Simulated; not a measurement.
## Rock-salt ZnSe (model structure)

The numbers are results of r²SCAN (plane waves, PAW), not measurements.

Numerical settings: plane-wave cutoff 500 eV, 14×14×14 k mesh, Fermi–Dirac smearing 0.05 eV, scalar-relativistic PAW data made under PBE.

Cell (relaxed at this level):

ZnSe is taken in the cubic space group Fm-3m (No. 225), the rock salt structure, Pearson symbol cF8. Lattice parameters: a = 5.316 Å, b = 5.316 Å, c = 5.316 Å, α = 90.00°, β = 90.00°, γ = 90.00°. Zn on 4a is coordinated by 6 Se at 2.658 Å (octahedral). Se on 4b has 6 Zn at 2.658 Å (octahedral). (Neighbours: up to the widest gap in distance over summed covalent radii, below 1.35, at either atom; cation-cation and far metal-metal contacts left out.)
(The calculation used a cell of 2 atoms; values per cell refer to that cell.)

band gap: zero (no gap)

Note: the relaxation could raise the start's symmetry but not lower it, so the cell can be a saddle point.

Spin–orbit coupling is not included.

The computed numbers hold no vibrational or temperature effects.

The result took roughly 30 core-seconds.

A model structure was made by putting elements into a prototype or built by hand; it is no filed structure, need not be a known phase, and can be a saddle point held by its symmetry.
